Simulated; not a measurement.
What pressure 30 GPa does to MgF2

Base system: MgF2 in the rutile structure (space group P4_2/mnm, No. 136; a = 4.639 Å, c = 3.062 Å).

Modification: cell and atoms relaxed at a pressure of 30 GPa.

Computed with PBEsol, PAW, 420 eV (no spin-orbit coupling). k-mesh 7×7×11 (Γ-centred); smearing 0.05 eV (Fermi–Dirac).

| quantity | base | changed | shift |
|---|---|---|---|
| density | 3.14 g/cm³ | 3.83 g/cm³ | +0.69 g/cm³ |
| lattice parameter a | 4.639 Å | 4.324 Å | -0.315 Å |
| c/a ratio | 0.660 | 0.669 | +0.009 |
| shortest interatomic distance | 1.990 Å | 1.842 Å | -0.148 Å |
| enthalpy H = E + PV relative to the base's energy | – | +1.84 eV/atom | – |
| band gap | 6.89 eV | 8.31 eV | +1.42 eV |
| gap character | direct at Γ | direct at Γ | – |
| width of the top valence band | 0.85 eV | 1.10 eV | +0.25 eV |
| electron mass | – | 0.52 mₑ along c, 0.56 mₑ across (at Γ) | – |
| valence-band top at Γ (three highest levels, from the VBM) | 0.00, -0.32, -0.32 eV | 0.00, -0.33, -0.33 eV | – |

Cost of the whole job for the changed cell (relaxation, final SCF and bands): around 40 core-seconds (rough).

Load acts through the strain it causes; cell and atoms are relaxed under it. Masses are band curvatures over ±0.01 Å⁻¹ around the edge. No phonon test of stability was made. The compressed cell kept the rutile symmetry it started from, and no other phases were tried. Real MgF2 leaves the rutile structure well below 30 GPa, so the changed values describe a hypothetical compressed rutile phase.
